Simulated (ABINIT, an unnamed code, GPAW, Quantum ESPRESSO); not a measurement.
**Code comparison for Ru (P6_3/mmc, 2 atoms in the cell)**

Zone-centre phonon calculation.

```
Ru
1.0
    1.35500    -2.34693     0.00000
    1.35500     2.34693     0.00000
    0.00000     0.00000     4.28000
Ru
2
Direct
  0.33333   0.66667   0.25000
  0.66667   0.33333   0.75000
```

Shared settings, as the unnamed code writes them: kpoints.mp_grid.grid = 9 9 5; scf.occupations.method = fermi_dirac; scf.occupations.width = 0.136 eV. Potentials and cutoffs stand in the table.

```csv
code,model,highest zone-centre frequency (cm⁻¹),cutoff
unnamed code,"PBE, default PAW files",261,default
GPAW,"PBE, GPAW PAW datasets PBE (gpaw-data 1.0.1)",260,550 eV
Quantum ESPRESSO,"PBE, PSlibrary ultrasoft (PBE) pseudopotentials",262,60 Ry
```

On the unnamed code's run: spin polarisation is off.

The three programs agree closely on the highest zone-centre frequency.

The starting cell has typed, rounded lattice constants, without a prior relaxation at this level.

Keys are those of the unnamed code.
